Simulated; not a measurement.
Consider CsPbBr$_{3}$ in the cubic perovskite structure (space group Pm-3m, No. 221; a = 6.0028 Å).

(Cell as relaxed with PBE.)

Levels (PAW, earlier PAW set): PBE (420 eV, no spin-orbit coupling); PBEsol (420 eV, spin-orbit coupling left out).

Each level relaxes its own structure.

```json
[
 {"base": "volume per atom", "PBE": "43.26 Å³", "PBEsol": "40.50 Å³"},
 {"base": "lattice parameter a", "PBE": "6.003 Å", "PBEsol": "5.872 Å"},
 {"base": "band gap", "PBE": "1.79 eV", "PBEsol": "1.44 eV"}
]
```

One thing is altered: a hydrostatic pressure of 30 GPa.

| quantity | PBE | PBEsol |
|---|---|---|
| band gap | zero | … |
| shortest interatomic distance | 2.537 Å | … |

Question: What does PBEsol give?

Answer: 
- band gap, PBEsol: zero
- shortest interatomic distance, PBEsol: 2.512 Å

PBE's shortest interatomic distance lies 0.025 Å above PBEsol's (1.0 %); the two agree on the band gap. Neither level is exact; PBEsol is the comparison here, not a measurement.

A case with no gap was solved on a k-mesh chosen for an insulator, which is coarse for it. With Pb present, leaving out spin-orbit coupling can change the band edges. Load acts through the strain it causes; cell and atoms are relaxed under it. Whether these cells are dynamically stable was not tested. No other phases were tried under pressure. All final runs are without spin polarisation. Many cubic perovskites are stable only at high temperature; tilts and polar distortions were not tested. This is not the structure that CsPbBr3 has at room temperature and ambient pressure. The zero or small gap of CsPbBr3 under pressure 30 GPa can change with the level of theory.
